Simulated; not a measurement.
## Input and output of a self-consistent single point for NiO (R3m, 4 atoms in the cell) (unnamed code)

Computed with PBEsol, default PAW files made with PBE (plane waves; the unnamed code).

This input was run:

Unnamed-code input:
```yaml
# NiO
crystal:
  lattice:
    - [4.159100, 2.079550, 2.079550]
    - [2.079550, 4.159100, 2.079550]
    - [2.079550, 2.079550, 4.159100]
  atoms:
    - { symbol: Ni, position_ang: [0.028864, 0.028864, 0.028864], spin: 2.0 }
    - { symbol: Ni, position_ang: [4.159100, 4.159100, 4.159100], spin: -2.0 }
    - { symbol: O, position_ang: [2.079550, 2.079550, 2.079550] }
    - { symbol: O, position_ang: [6.238650, 6.238650, 6.238650] }
basis:
  ecutwfc: 420.0
kpoints:
  mp_grid:
    grid: [8, 8, 8]
hamiltonian:
  xc: pbesol
  pseudopotentials:
    kind: paw
magnetization:
  spin_polarized: true
scf:
  occupations:
    method: fermi_dirac
    width: 0.01
output:
  forces: true
  eigenvalues: true
  stress: true
```

Log, with long lists cut:

```
WARN dft: RAYON_NUM_THREADS=1 ignored (pool sized by the plan → 1); use --threads N
basis.fft_grid_basis auto: the FFT boxes are laid along the combinations [[1, 0, -1], [0, 1, -1], [0, 0, 1]] of the cell's own vectors, 2.941, 2.941 and 5.094 …
Pseudopotentials: kind: paw
Pseudopotential: Ni, paw, valence charge 18
Pseudopotential: O, paw, valence charge 6
Crystal: 4 atoms, lattice volume = 35.972 Å³
Basis set: ecut = 420 eV, 683 PW (Γ), FFT grids on a1−a3, a2−a3, a3, exchange–correlation on 40×40×72 points (8 copies of the dense FFT grid, shifted against one another)
Bands: 32, of which v1, the nominal top of the filled ones, is band 24 counted from 1 (23 counted from 0)
Symmetry: 6 space group operations
Space group: R3m (ITA 160), of the structure as read, at distance tolerance 3.3e-5 Å
Magnetic group: BNS 160.65 (UNI 1295), of the structure as read, at distance tolerance 3.3e-5 Å
k-points: 65 of 512 (time reversal used)
PAW frozen core: Ni, regenerated for the run's functional, and the local potential with it
PAW frozen core: O, regenerated for the run's functional, and the local potential with it
Initial density: superposition of atomic densities (chi_scale 0.1, normalization cell, long waves kept (reshape's long-wave potential 0.01 eV rms))
Starting moments: Σ|m| = 4 μB on 2 of 4 sites
Starting magnetic order: compensated ferrimagnet; no operation exchanges its spin sublattices
Initial wavefunctions: pseudopotential atomic-orbital guess
Eigensolver: davidson
Functional: x = pbesol(κ = 0.804, μ = 0.12345679012345678), c = pbesol(β = 0.046)
SCF iter   1: F=—  HF=-12727.097997 eV  |F-HF|=—  |Δ(HF+E_count)|=         —  Δρ=1.58e-1 (↑1.58e-1 ↓1.57e-1)  dr2=1.49e1  dr2_m=3.27e0  M=0.002 μB ∫|m|=2.090 μB  β_m=0.30  ethr=3.10e-3  ⟨swp⟩=5.1  Hψ=15292  notcnv=0
Mixer restart at iter 1: flushing history
all-band conjugate gradients solve this SCF's bands
preconditioner: auto → none
SCF iter   2: F=—  HF=-12729.128934 eV  |F-HF|=—  |Δ(HF+E_count)|=    2.03e0  Δρ=6.79e-2 (↑6.79e-2 ↓6.76e-2)  dr2=2.37e0  dr2_m=4.09e-1  M=-0.000 μB ∫|m|=3.192 μB  β_m=0.27  ethr=3.10e-3  ⟨swp⟩=3.2  Hψ=9606  notcnv=0  defer=423
SCF iter   3: F=—  HF=-12728.218021 eV  |F-HF|=—  |Δ(HF+E_count)|=   9.11e-1  Δρ=4.13e-2 (↑4.13e-2 ↓4.12e-2)  dr2=2.60e-1  dr2_m=3.17e-1  M=-0.000 μB ∫|m|=2.903 μB  β_m=0.48  ethr=3.10e-3  ⟨swp⟩=2.7  Hψ=7102  notcnv=0  defer=438
SCF iter   4: F=—  HF=-12728.978597 eV  |F-HF|=—  |Δ(HF+E_count)|=   7.61e-1  Δρ=1.52e-2 (↑1.52e-2 ↓1.46e-2)  dr2=1.33e-1  dr2_m=3.91e-2  M=0.000 μB ∫|m|=2.903 μB  β_m=0.41  ethr=5.41e-4  ⟨swp⟩=2.4  Hψ=6931  notcnv=0  defer=438
SCF iter   5: F=—  HF=-12729.039609 eV  |F-HF|=—  |Δ(HF+E_count)|=   6.10e-2  Δρ=8.50e-3 (↑7.76e-3 ↓8.50e-3)  dr2=5.12e-2  dr2_m=1.22e-2  M=0.000 μB ∫|m|=2.904 μB  β_m=0.31  ethr=2.77e-4  ⟨swp⟩=2.4  Hψ=6200  notcnv=0  defer=438
SCF iter   6: F=—  HF=-12729.040481 eV  |F-HF|=—  |Δ(HF+E_count)|=   8.72e-4  Δρ=5.05e-3 (↑5.05e-3 ↓4.87e-3)  dr2=5.45e-3  dr2_m=6.75e-3  M=0.000 μB ∫|m|=2.909 μB  β_m=0.66  ethr=1.07e-4  ⟨swp⟩=2.0  Hψ=5716  notcnv=0  defer=444
SCF iter   7: F=—  HF=-12729.049445 eV  |F-HF|=—  |Δ(HF+E_count)|=   8.96e-3  Δρ=4.27e-3 (↑2.97e-3 ↓4.27e-3)  dr2=1.33e-2  dr2_m=2.68e-4  M=0.000 μB ∫|m|=2.897 μB  β_m=0.50  ethr=1.13e-5  ⟨swp⟩=2.8  Hψ=7093  notcnv=0  defer=444
SCF iter   8: F=—  HF=-12729.047530 eV  |F-HF|=—  |Δ(HF+E_count)|=   1.91e-3  Δρ=2.31e-3 (↑1.40e-3 ↓2.31e-3)  dr2=4.02e-3  dr2_m=1.20e-4  M=0.000 μB ∫|m|=2.899 μB  β_m=0.35  ethr=1.13e-5  ⟨swp⟩=2.9  Hψ=7789  notcnv=0  defer=444
SCF iter   9: F=—  HF=-12729.046942 eV  |F-HF|=—  |Δ(HF+E_count)|=   5.88e-4  Δρ=4.49e-4 (↑4.49e-4 ↓2.91e-4)  dr2=9.48e-5  dr2_m=1.95e-5  M=0.000 μB ∫|m|=2.900 μB  β_m=0.58  ethr=8.37e-6  ⟨swp⟩=2.0  Hψ=5740  notcnv=0  defer=442
SCF iter  10: F=—  HF=-12729.046984 eV  |F-HF|=—  |Δ(HF+E_count)|=   4.15e-5  Δρ=1.22e-4 (↑1.22e-4 ↓1.11e-4)  dr2=4.17e-6  dr2_m=3.12e-6  M=0.000 μB ∫|m|=2.900 μB  β_m=0.79  ethr=1.97e-7  ⟨swp⟩=2.0  Hψ=5036  notcnv=0  defer=442
SCF iter  11: F=—  HF=-12729.046990 eV  |F-HF|=—  |Δ(HF+E_count)|=   6.58e-6  Δρ=1.79e-5 (↑1.46e-5 ↓1.79e-5)  dr2=1.01e-7  dr2_m=4.22e-8  M=0.000 μB ∫|m|=2.900 μB  β_m=0.80  ethr=8.68e-9  ⟨swp⟩=2.0  Hψ=6255  notcnv=0  defer=442
SCF iter  12: F=-12729.046990 eV  HF=-12729.046990 eV  |F-HF|=6.80e-8  |Δ(HF+E_count)|=   7.52e-9  Δρ=1.05e-5 (↑9.99e-6 ↓1.05e-5)  dr2=7.64e-8  dr2_m=1.59e-8  M=0.000 μB ∫|m|=2.900 μB  ethr=2.08e-10  ⟨swp⟩=8.4  Hψ=20910  notcnv=0
SCF 1 converged in 12 iterations: F = -12729.046990 eV  dr2 = 7.64e-8
SCF converged after 12 iterations
Magnetization: 0.0000 μB (24.0000 up, 24.0000 down)
Absolute magnetization: 2.9000 μB (∫|ρ↑−ρ↓|, with the PAW one-centre terms)
Spin contamination: 1.4244 ħ² per cell (⟨S²⟩ above its minimum at these occupations)
Per-site moments (μB) at R_I (Å): [(1.3041172633544715, 0.8460755444347278), (-1.306788910000021, 0.8578143749999997), (-0.01394844660014016, 0.8578143749999997), (0.013448623304506201, 0.8460755444347278)]
Free energy (F): -12729.046990 eV
Harris-Foulkes:  -12729.046990 eV  (|F-HF|=6.80e-8)
Internal energy: -12729.046990 eV  (E = F + TS)
E sigma→0 (E₀):  -12729.046990 eV
Fermi energy:    14.450610 eV
--- Per-component energies (eV) ---
  E_band       = -645.189944
  E_kinetic    = 904.145326
  E_local      = -7956.877074  (includes V_loc(G=0)·N_el)
  E_nonlocal   = 1387.434166
  E_hartree    = 3275.468904
  E_xc         = -309.532965
  E_vxc        = -398.974068  (∫ρ·V_xc dr)
  E_paw        = -3502.978943  (= ΣΔE_a)
  E_vpaw       = -1131.880721  (= ΣTr[D̂ρ^β])
  E_aug_tail   = 0.006090  (compensation charges beyond the density's cutoff)
  E_ewald      = -6527.177647
  E_core_change = 0.465154  (= ΣΔE_core)
  E_smearing   = -0.000000  (= −TS)
  E_closure    = 0.000000  (closes the sum)
  Σ components = -12729.046990   (vs F -12729.046990, Δ=0.00e0)
--- Forces (eV/Å), atoms counted from 1 ---
  atom   1  Ni    -0.28215336    -0.28215336    -0.28215336
  atom   2  Ni     0.16990699     0.16990699     0.16990699
  atom   3  O      0.04619964     0.04619964     0.04619964
  atom   4  O      0.06606458     0.06606458     0.06606458
  max |Σ_I F_I| component: 1.78e-5 eV/Å
--- Stress (GPa, compression-positive) ---
       -5.789415      -0.363402      -0.363402
       -0.363402      -5.789415      -0.363402
       -0.363402      -0.363402      -5.789415
  P = ⅓ Tr σ = -5.7894 GPa (-57.894 kbar)
  The stress holds the Pulay correction. Without it, at fixed plane waves, as pw.x and ABINIT print it: P = -6.5582 GPa
--- Band table (eV; the first three rows and the last of 130) ---
  k-point 0 ↑: bands = ["-89.3613", "-87.6837", "-49.9109", "-49.8874", "-49.8874", "-48.2731", "-48.2524", "-48.2524", "-5.8348", "-4.3246", "6.2187", "8.9003", "8.9003", "11.5666", "11.5957", "11.5957", "12.1875", "12.1875", "12.3127", "12.5090", [...]
  k-point 1 ↑: bands = ["-89.3610", "-87.6833", "-49.9104", "-49.8910", "-49.8883", "-48.2726", "-48.2564", "-48.2534", "-5.6687", "-4.2962", "6.4951", "8.7841", "8.9417", "10.2329", "10.9763", "11.0332", "12.2221", "12.5129", "12.5674", "12.7255", [...]
  k-point 2 ↑: bands = ["-89.3603", "-87.6826", "-49.9091", "-49.8999", "-49.8905", "-48.2713", "-48.2662", "-48.2559", "-5.2396", "-4.2215", "7.1794", "8.2955", "8.7348", "9.0302", "10.1053", "10.3710", "12.1576", "12.6823", "12.8204", "13.1033", [...]
  k-point 64 ↓: bands = ["-89.3561", "-87.6886", "-49.9102", "-49.8797", "-49.8797", "-48.2764", "-48.2586", "-48.2586", "-5.3036", "-4.9949", "8.2313", "8.4899", "9.4365", "9.4365", "10.1709", "10.1709", "12.3221", "12.3221", "12.7011", "13.2884", [...]
```

The run converged in 12 iterations.

The starting cell has typed, rounded lattice constants, without a prior relaxation at this level. Its lattice was rescaled by up to half a per cent. One atom was moved a little off its site on purpose. The magnetic order is the one reached from the typed start; others were not searched systematically. With a pressure of about -6 GPa the cell is away from its equilibrium volume at this level. The unnamed code's pressure includes its estimate of the finite-basis (Pulay) stress. Without the estimate this run gives -6.56 GPa.
